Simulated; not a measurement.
SnSe2: response to strain

The parent structure is SnSe2 in the CdI2 type structure (space group P-3m1, No. 164; a = 3.840 Å, c = 6.006 Å; layered, stacked along the Cartesian z axis). Axes: x lies along a and z along c of the hexagonal cell.

Strains are applied to the cell and any free atomic positions relax; under biaxial strain the out-of-plane vector relaxes too.

Calculations: DFT with PBE-D3(BJ), PAW potentials and a 420 eV plane-wave cutoff, no spin-orbit coupling.

For the base:

| Property | Result |
|---|---|
| Smallest direct gap | 0.82 eV |

Q: The aim is a smallest direct gap between 0.55 eV and 0.60 eV. Which of these changes reaches it?
(A) biaxial strain +0.97 %, plane normal [001], relaxed out of plane
(B) biaxial strain −3.68 %, plane normal [001], relaxed out of plane
(C) strain tensor (xx, yy, zz, yz, xz, xy) = (−1.26, +0.32, −0.53, −0.62, +2.38, −0.91) %
(D) tensor shear ε_xz = +0.87 %
(E) biaxial strain +2.44 %, plane normal [001], relaxed out of plane

A: A, biaxial strain +0.97 %, plane normal [001], relaxed out of plane. It gives 0.58 eV; tensor shear ε_xz = +0.87 % gives 0.82 eV; biaxial strain +2.44 %, plane normal [001], relaxed out of plane gives 0.22 eV; biaxial strain −3.68 %, plane normal [001], relaxed out of plane gives 1.10 eV; strain tensor (xx, yy, zz, yz, xz, xy) = (−1.26, +0.32, −0.53, −0.62, +2.38, −0.91) % gives 0.85 eV. Changes not listed may reach it too

Gaps are Kohn–Sham eigenvalue differences; semilocal functionals usually give less than the measured gap. No phonon test of stability was made. A zero or small gap of SnSe2 under biaxial strain +2.44 %, plane normal [001], relaxed out of plane, SnSe2 under biaxial strain +0.97 %, plane normal [001], relaxed out of plane and SnSe2 under strain tensor (xx, yy, zz, yz, xz, xy) = (−1.26, +0.32, −0.53, −0.62, +2.38, −0.91) % can be the functional's error rather than a property of the material.
